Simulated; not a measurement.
This concerns the formation energy of BiP (Cmc2₁) from the elements. Reaction: P (black phosphorus) + Bi (R-3m) → BiP (Cmc2₁). Negative: the products are lower in energy. The value is per atom of the solid.

BiP (Cmc2₁), 4 atoms in the cell; this is a structure built by hand that this text hasn't matched to a measured one, k-point mesh 10×8×10 on the run's own vectors.
```
CELL_PARAMETERS angstrom
      4.02538     0.00000     0.00000
      0.00000     0.00000    -4.35345
     -2.01269     5.71280     0.00000
ATOMIC_POSITIONS crystal
  Bi 0.86721 0.03968 0.73442
  P  0.63513 0.96032 0.27025
  Bi 0.13279 0.53968 0.26558
  P  0.36487 0.46032 0.72975
```

P (black phosphorus, Cmce), 4 atoms in the cell, k-point mesh 10×8×10 on the run's own vectors. Conventional cell: a = 3.323 Å, b = 10.194 Å, c = 4.161 Å, α = 90.00°, β = 90.00°, γ = 90.00°.

Bi (R-3m), 2 atoms in the cell, k-point mesh 16×16×16 on the run's own vectors. Conventional cell: a = b = 4.5321 Å, c = 11.6526 Å, α = β = 90.00°, γ = 120.00°.

Computed with an electronic-structure code (plane waves, PAW), the program's default PAW set, cutoff 420 eV, 500 eV for r2SCAN. The structures are at rest with PBE+D3(BJ); other levels are single points on them. HSE06 runs on coarser k-point meshes, mended by the PBE difference between the two meshes. Some cells are metallic or hold partly filled levels, where a hybrid on a coarse mesh is less sure. Neutral cells; Fermi-Dirac smearing of at most 0.10 eV in the solids, energies taken to zero width. The lattices are those relaxed with PBE+D3(BJ), so at other levels the solids can be strained, which adds to the spread. A dispersion term (D3(BJ), or D4 for r2SCAN) was computed beside these levels and is taken off wherever the name lacks it. Nuclei at rest; no vibrational terms. The runs are scalar-relativistic, without spin-orbit coupling. The state moves with the level: BiP (Cmc2₁) is free of partly filled levels with HSE06 but metallic or partly filled with PBE.

**Question.** What is the computed value (r2SCAN+D4)?

**Answer.** 0.11 eV/atom, for P (black phosphorus) + Bi (R-3m) → BiP (Cmc2₁).

**Question.** What do the other levels give, and how wide is the spread?

**Answer.** 
| Method | value (eV/atom) | less r2SCAN+D4 |
|---|---|---|
| PBE+D3(BJ) | 0.10 | -0.01 |
| r2SCAN | 0.12 | 0.01 |
| HSE06 | 0.14 | 0.03 |

The levels span 0.04 eV/atom, from PBE+D3(BJ) (0.10) to HSE06 (0.14).

The program is a code for electronic structure.
